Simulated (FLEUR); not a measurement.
A self-consistent single point of Li2S (Fm-3m, 3 atoms in the cell) with FLEUR.

Level of theory: PBEsol, all-electron FLAPW (FLEUR), scalar-relativistic valence run with FLEUR.

```
CELL_PARAMETERS angstrom
      0.00000     2.83517     2.83517
      2.83517     0.00000     2.83517
      2.83517     2.83517     0.00000
ATOMIC_POSITIONS crystal
  Li 0.75000 0.75000 0.75000
  Li 0.25000 0.25000 0.25000
  S  0.00000 0.00000 0.00000
```

Reference input (self-consistent single point, DFT, PBE, all-electron FLAPW (FLEUR), scalar-relativistic valence): Kmax = 4.4 1/bohr; GmaxXC = 13.2 1/bohr; xcFunctional = pbe; jspins = 1; l_soc = F; mode = hist; fermiSmearingEnergy = 0.00073499 Htr; mesh (inpgen div1-3) = 7 7 7; inpgen gamma flag = false; Gmax = 13.2 1/bohr; numbands = 0; maxIterBroyd = 25. This run's input differs from it in these lines:

```diff
@@ -15,2 +15,3 @@
 &comp jspins=1 /
+&exco xctyp='PBEs' /
 &kpt div1=7 div2=7 div3=7 /
@@ -27,3 +28,3 @@
       <coreElectrons ctail="T" frcor="F" kcrel="0" coretail_lmax="0"/>
-      <xcFunctional name="pbe" relativisticCorrections="F"/>
+      <xcFunctional name="PBEs" relativisticCorrections="F"/>
       <magnetism jspins="1"/>
```

Output (repeated stretches shortened):

```
 Iteration:     1   Distance:       5.30447812 me/bohr^3
 Iteration:     2   Distance:       4.78824660 me/bohr^3
 Iteration:     3   Distance:       2.11153380 me/bohr^3
 Iteration:     4   Distance:       0.60810835 me/bohr^3
 Iteration:     5   Distance:       0.42115057 me/bohr^3
   [... 5 lines left out ...]
 Iteration:    11   Distance:       0.00070293 me/bohr^3
 Iteration:    12   Distance:       0.00001975 me/bohr^3
 Iteration:    13   Distance:       0.00002034 me/bohr^3
 Iteration:    14   Distance:       0.00000068 me/bohr^3
 Run finished successfully
 Stop message:
   Structural relaxation: Done

[file out, last iteration]
             iter=     15
[...]
          total density-effective poten   -6.4470768207E+02
          total charge density-energy d   -2.8693895648E+01
 Updated energy parameters for spin:           1
[...]
 fermi energy and band-weighting factors:

[...]
FERMIE:
          first approx. to ef    (T=0)  :   0.059816 htr   (energy of the highest occ. eigenvalue)
          number of occ. states  (T=0)  :         80
          first approx. to seigv (T=0)  :  -0.613259 htr
          sum of weights of occ. states :   4.000000
          sum of semicore charge        :   0.000000 e
FERHIS:  Fermi-Energy by histogram:
          bandgap                     :   0.123810 htr
   [... lines left out ...]
          charge neutrality (T=0)     :   0.000000    (zero if the highest occ. eigenvalue is "entirely" occupied)
 Direct bandgap for spin            1 :   0.15451073741261290       Htr
 ---->    free energy=                      -413.6359276051 htr
   [... lines left out ...]
      extrapolation for T->0
 ---->    total electron energy=            -413.6359276051 htr
 ***** TOTAL FORCES ON ATOMS *****
 TOTAL FORCE FOR ATOM TYPE=  1  X= -2.679   Y= -2.679   Z= -2.679
                       FX_TOT= 0.000000 FY_TOT= 0.000000 FZ_TOT= 0.000000
 TOTAL FORCE FOR ATOM TYPE=  2  X=  0.000   Y=  0.000   Z=  0.000
                       FX_TOT= 0.000000 FY_TOT= 0.000000 FZ_TOT= 0.000000
 Structural relaxation: Done
```

The run converged in 14 iterations. FLEUR gives forces in its relaxation mode, with a further iteration, so its stop message speaks of a relaxation. Against the reference run the gap on the mesh goes from 3.538 to 3.369 eV.

The starting cell comes from a database of computed structures (which also holds hypothetical and non-ambient phases and stackings), without a prior relaxation at this level. Values depend on the basis (sphere radii, cutoffs, local orbitals), which need not be converged.

Cost on one core of a shared machine: roughly 40 s.
